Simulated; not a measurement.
The starting structures come from a database of crystals and need not be the phases stable at ambient conditions.

Inside the gap of an insulator the Bloch states are evanescent, with a wavenumber k + iκ along the transport direction.

Given:

```yaml
crystal:
  lattice:
    - [4.76599, 0.00000, 0.00000]
    - [0.00000, 6.74013, 0.00000]
    - [0.00000, 3.37006, 3.37006]
  atoms:
    - { symbol: Si, position: [0.33524, 0.83524, 0.50000] }
    - { symbol: Si, position: [0.83524, 0.66476, 0.00000] }
    - { symbol: Si, position: [0.66476, 0.33524, 0.82952] }
    - { symbol: Si, position: [0.16476, 0.16476, 0.67048] }
    - { symbol: Os, position: [0.62283, 0.12283, 0.50000] }
    - { symbol: Os, position: [0.12283, 0.37717, 0.00000] }
    - { symbol: Os, position: [0.37717, 0.62283, 0.25434] }
    - { symbol: Os, position: [0.87717, 0.87717, 0.24566] }
```

Space group of this cell: P2_13. The cell is taken as given; by r2SCAN its mean pressure is -1.1 GPa.

Transport runs along the normal of the first two printed cell vectors, the (110) plane of the conventional cell.

The gap is the functional's own, uncorrected, and κ follows it; spin-orbit coupling is left out. Mid-gap values are interpolated between the computed energies.

Task: State the band gap and the smallest decay constant κ at mid-gap according to the program with r2SCAN.

Result: Gap 0.62 eV on a 10×10×10 mesh; κ = 0.186 1/Å, the smallest on a 6×6 in-plane mesh. At the computed energy nearest mid-gap, the wavevectors (0.000, 0.167) and (0.000, 0.333) of the in-plane reciprocal vectors are nearly level, with 0.189 and 0.190 1/Å. At the zone centre, at the nearest computed energy, the slowest state has κ = 0.19 1/Å.
